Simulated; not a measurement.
CO on the 1x1 (110) surface of rutile SnO2 (cut with top plane O), one in a 2x1 cell, energies for each (44.2 Å²). Energies are against CO(g), without zero-point or thermal terms; each row is named by its start. CO is carbon-down. The Sn at depth 1.2 Å is the six-fold Sn under the bridging O row. The exposed five-fold Sn, the usual binding site of CO on this face, was not among the starts, and the symmetry of each run kept CO from reaching it, so the lowest row should not be read as the most stable site.

Host crystal: rutile SnO2, with a band gap (PBE, scalar-relativistic without spin-orbit coupling).

The numbers are results of PBE with D3(BJ) dispersion (plane waves to 420 eV, PAW), not measurements.

Set-up: 50 atoms, 13.1 Å thick at the start under the adsorbate; mesh 3x3x1; 0.01 eV smearing; dipole correction on; 22 atoms held, the rest relaxed; each run with such symmetry as its start has; no spin, no spin-orbit, no U.

A negative adsorption energy means that the adsorbate is more stable on the surface than in its reference. Heights count from the host atoms within 0.3 Å of the top one.

```
starting site           E_ads (eV)  height (Å)  nearest host atom (Å)                     bonded to  change of the vacuum step (eV)  lateral drift (Å)
----------------------  ----------  ----------  ---------------------  ----------------------------  ------------------------------  -----------------
top O                        -0.03        3.56                 O 3.57  none within bonding distance                           -0.13                0.0
over Sn at depth 1.2 Å       -0.06        2.81                 O 3.24  none within bonding distance                           -0.13                0.0
over O at depth 1.3 Å        -0.22        1.76                 O 3.17  none within bonding distance                           -0.30                0.5
```
